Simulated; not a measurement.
**A computed series for VPbO3: pressure series**

Base system: VPbO$_{3}$ (space group P4mm, No. 99; a = 3.751 Å, c = 4.732 Å; ferromagnetic).

Cell and atoms are relaxed at each pressure.

Level of theory: PBEsol, scalar-relativistic without spin-orbit coupling.

| variant | volume per atom | largest site moment |
|---|---|---|
| base | 13.32 Å³ | 0.67 μB |
| pressure −1 GPa | 13.62 Å³ | 0.67 μB |
| pressure 0.3 GPa | 13.23 Å³ | 0.67 μB |
| pressure 0.7 GPa | 13.12 Å³ | 0.67 μB |
| pressure 1.5 GPa | 12.86 Å³ | 0.68 μB |
| pressure 3 GPa | 11.21 Å³ | 0.00 μB |
| pressure 5 GPa | 11.11 Å³ | 0.00 μB |
| pressure 7.5 GPa | 10.99 Å³ | 0.00 μB |
| pressure 10 GPa | 10.87 Å³ | 0.00 μB |

The magnetic state is the one reached from the starting moments; the real material's order can differ, and small cells can't hold many antiferromagnetic ones. From pressure 3 GPa on, the axis ratios lie over 15 % from the base's, so the cell there is far from its starting form. Load acts through the strain it causes; cell and atoms are relaxed under it. Stability against distortions was not tested. No other phases were tried under pressure. Starting moments died away, wholly or in part, for pressure 3 GPa, pressure 5 GPa, pressure 7.5 GPa and pressure 10 GPa; another magnetic solution may exist. No Hubbard U is applied, and correlation can decide whether such a compound is a metal. Along this pressure series the structure jumps between pressure 1.5 GPa and pressure 3 GPa; cells beyond that are another form of it.
